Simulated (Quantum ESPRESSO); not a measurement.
Output of a Quantum ESPRESSO run (abridged):

```
     G-vector sticks info
     --------------------
     sticks:   dense  smooth     PW     G-vecs:    dense   smooth      PW
     Sum        2907    1449    421                90789    32069    5127

     bravais-lattice index     =            7
     lattice parameter (alat)  =      13.4394  a.u.
     unit-cell volume          =     939.6174 (a.u.)^3
     number of atoms/cell      =            7
     number of atomic types    =            3
     number of electrons       =        78.00
     number of Kohn-Sham states=           47
     kinetic-energy cutoff     =      40.0000  Ry
     charge density cutoff     =     320.0000  Ry
     scf convergence threshold =      1.0E-10
     mixing beta               =       0.5000
     number of iterations used =            8  plain     mixing
     Exchange-correlation= SLA  PZ   NOGX NOGC
                           (   1   1   0   0   0   0   0)

     crystal axes: (cart. coord. in units of alat)
               a(1) = (   0.500000  -0.500000   0.387088 )
               a(2) = (   0.500000   0.500000   0.387088 )
               a(3) = (  -0.500000  -0.500000   0.387088 )

     reciprocal axes: (cart. coord. in units 2 pi/alat)
               b(1) = (  1.000000 -1.000000  0.000000 )
               b(2) = (  0.000000  1.000000  1.291696 )
               b(3) = ( -1.000000  0.000000  1.291696 )

     ./ca_lda_v1.uspp.F.UPF
     Pseudo is Ultrasoft + core correction, Zval = 10.0
     Using radial grid of  845 points,  6 beta functions with:
     Q(r) pseudized with  8 coefficients,  rinner =    1.500   1.500   1.500
                                                       1.500   1.500

     ./cd_lda_v1.uspp.F.UPF
     Pseudo is Ultrasoft + core correction, Zval = 12.0
     Using radial grid of  889 points,  6 beta functions with:
     Q(r) pseudized with  6 coefficients,  rinner =    1.000   1.000   1.000
                                                       1.000   1.000

     ./au_lda_v1.uspp.F.UPF
     Pseudo is Ultrasoft + core correction, Zval = 11.0
     Using radial grid of  985 points,  7 beta functions with:
     Q(r) pseudized with  6 coefficients,  rinner =    1.900   1.900   1.900
                                                       1.900   1.900   1.900
                                                       1.900

     atomic species   valence    mass     pseudopotential
     Ca               10.00    40.07800     Ca( 1.00)
     Cd               12.00   112.41400     Cd( 1.00)
     Au               11.00   196.96660     Au( 1.00)

     16 Sym. Ops., with inversion, found

   Cartesian axes

     site n.     atom                  positions (alat units)
         1        Ca     tau(   1) = (   0.0000000   0.0000000   0.0000000  )
         2        Cd     tau(   2) = (   0.0000000   0.5000000   0.1935440  )
         3        Cd     tau(   3) = (  -0.5000000   0.0000000   0.1935440  )
         4        Au     tau(   4) = (  -0.3036500   0.3036500   0.0000000  )
         5        Au     tau(   5) = (  -0.1963500   0.1963500   0.3870879  )
         6        Au     tau(   6) = (   0.1963500   0.1963500   0.3870879  )
         7        Au     tau(   7) = (  -0.1963500  -0.1963500   0.3870879  )

     number of k points=    18  Gaussian smearing, width (Ry)=  0.0073
                       cart. coord. in units 2pi/alat
        k(    1) = (   0.0000000   0.0000000   0.0000000), wk =   0.0160000
        k(    2) = (  -0.2000000   0.0000000   0.2583392), wk =   0.1280000
        k(    3) = (  -0.4000000   0.0000000   0.5166785), wk =   0.1280000
   [... 15 lines left out ...]

     Dense  grid:    90789 G-vectors     FFT dimensions: (  64,  64,  64)

     Smooth grid:    32069 G-vectors     FFT dimensions: (  45,  45,  45)

     Initial potential from superposition of free atoms

     starting charge      76.9949, renormalised to      78.0000

     negative rho (up, down):  3.911E-02 0.000E+00

     Self-consistent Calculation

     iteration #  1     ecut=    40.00 Ry     beta= 0.50
     Davidson diagonalization with overlap
     ethr =  1.00E-02,  avg # of iterations =  2.0

     negative rho (up, down):  3.947E-02 0.000E+00

     total energy              =    -763.25499169 Ry
     estimated scf accuracy    <       1.36835388 Ry

     iteration #  2     ecut=    40.00 Ry     beta= 0.50
     Davidson diagonalization with overlap
     ethr =  1.75E-03,  avg # of iterations =  3.0

     negative rho (up, down):  3.919E-02 0.000E+00

     total energy              =    -763.76644926 Ry
     estimated scf accuracy    <       0.60868716 Ry

     iteration #  3     ecut=    40.00 Ry     beta= 0.50
     Davidson diagonalization with overlap
     ethr =  7.80E-04,  avg # of iterations =  2.0

     negative rho (up, down):  3.948E-02 0.000E+00

     total energy              =    -763.84101581 Ry
     estimated scf accuracy    <       0.01937109 Ry

   [... 8 blocks of this kind left out ...]

     iteration # 12     ecut=    40.00 Ry     beta= 0.50
     Davidson diagonalization with overlap
     ethr =  1.09E-12,  avg # of iterations =  4.4

     negative rho (up, down):  3.989E-02 0.000E+00

     total energy              =    -763.85093800 Ry
     estimated scf accuracy    <          6.3E-10 Ry

     iteration # 13     ecut=    40.00 Ry     beta= 0.50
     Davidson diagonalization with overlap
     ethr =  8.12E-13,  avg # of iterations =  2.2

     negative rho (up, down):  3.989E-02 0.000E+00

     End of self-consistent calculation

          k = 0.0000 0.0000 0.0000 (  3999 PWs)   bands (ev):

   -28.2652  -9.5343  -9.5343  -9.5088   2.5656   2.9654   2.9654   3.4274
     3.5434   3.6920   3.6925   3.9170   4.1871   4.2108   4.2108   6.5842
     6.9663   7.0622   7.3674   7.4651   7.4794   7.4794   7.5537   8.1838
     8.1838   8.2937   8.2937   8.8075   8.8995   8.8995   9.0447   9.2036
     9.2036   9.2308   9.6360  11.1379  11.1379  11.4111  11.5301  12.5037
    12.7310  12.7310  15.2028  15.2028  15.6625  15.9590  16.1582

          k =-0.2000 0.0000 0.2583 (  4001 PWs)   bands (ev):

   -28.2651  -9.5350  -9.5348  -9.5094   2.7699   3.0617   3.0768   3.4791
     3.6971   3.7043   3.7632   3.9503   4.1021   4.1232   4.1494   6.6942
     6.7273   7.1490   7.1960   7.3498   7.4177   7.5035   7.7158   7.8447
     7.9310   8.3476   8.3570   8.4116   8.5921   8.8770   9.0103   9.1112
     9.3833   9.4691   9.5625  10.4492  10.5278  11.0400  11.8799  12.5488
    13.0233  13.2918  15.4553  16.0121  16.0778  16.2075  16.7622

   [... 16 blocks of this kind left out ...]

     the Fermi energy is    12.4890 ev

!    total energy              =    -763.85093800 Ry
     estimated scf accuracy    <          6.8E-12 Ry
     smearing contrib. (-TS)   =      -0.00061213 Ry
     internal energy E=F+TS    =    -763.85032588 Ry

     The total energy is F=E-TS. E is the sum of the following terms:
     one-electron contribution =     -42.01588772 Ry
     hartree contribution      =      99.93867584 Ry
     xc contribution           =    -338.06758320 Ry
     ewald contribution        =    -483.70553079 Ry

     convergence has been achieved in  13 iterations

     negative rho (up, down):  3.989E-02 0.000E+00

     Forces acting on atoms (cartesian axes, Ry/au):

     atom    1 type  1   force =     0.00000000    0.00000000    0.00000000
     atom    2 type  2   force =     0.00000000    0.00000000    0.00000000
     atom    3 type  2   force =     0.00000000    0.00000000   -0.00000000
     atom    4 type  3   force =    -0.00002068    0.00002068    0.00000000
     atom    5 type  3   force =     0.00002068   -0.00002068   -0.00000000
     atom    6 type  3   force =    -0.00002068   -0.00002068   -0.00000000
     atom    7 type  3   force =     0.00002068    0.00002068   -0.00000000

     Total force =     0.000058     Total SCF correction =     0.000004

     negative rho (up, down):  3.989E-02 0.000E+00
          total   stress  (Ry/bohr**3)                   (kbar)     P=      -45.29
  -0.00030386   0.00000000  -0.00000000          -44.70        0.00       -0.00
   0.00000000  -0.00030386   0.00000000            0.00      -44.70        0.00
  -0.00000000   0.00000000  -0.00031584           -0.00        0.00      -46.46

   JOB DONE.
```

Task: Reconstruct the input of this run.

Result: Other spellings and defaults could give the same log, and not every line can be read from it. The input that was run (DFT, LDA (PZ), plane waves, GBRV 1.5 ultrasoft (LDA) pseudopotentials):

```fortran
&CONTROL
  calculation = 'scf'
  prefix = 'scf'
  outdir = './tmp/'
  pseudo_dir = './'
  tprnfor = .true.
  tstress = .true.
/
&SYSTEM
  ibrav = 7
  celldm(1) = 13.4394185038
  celldm(3) = 0.774175831438
  nat = 7
  ntyp = 3
  ecutwfc = 40
  ecutrho = 320
  occupations = 'smearing'
  smearing = 'gaussian'
  degauss = 0.0073499
/
&ELECTRONS
  conv_thr = 1.0d-10
  mixing_beta = 0.5
/
ATOMIC_SPECIES
Ca    40.0780  ca_lda_v1.uspp.F.UPF
Cd   112.4140  cd_lda_v1.uspp.F.UPF
Au   196.9666  au_lda_v1.uspp.F.UPF
ATOMIC_POSITIONS {crystal}
Ca    0.0000000000    0.0000000000    0.0000000000
Cd   -0.5000000000    0.7500000000    0.2500000000
Cd   -0.5000000000    0.2500000000    0.7500000000
Au   -0.6073000000    0.3036500000    0.3036500000
Au   -0.3927000000    0.6963500000    0.6963500000
Au    0.0000000000    0.6963500000    0.3036500000
Au    0.0000000000    0.3036500000    0.6963500000
K_POINTS {automatic}
5 5 5  0 0 0
```

The starting cell comes from a database of computed structures (which also holds hypothetical and non-ambient phases and stackings), without a prior relaxation at this level. Its lattice was rescaled by a random factor within 2.5 % of one. With a pressure of about -5 GPa the cell is away from its equilibrium volume at this level.
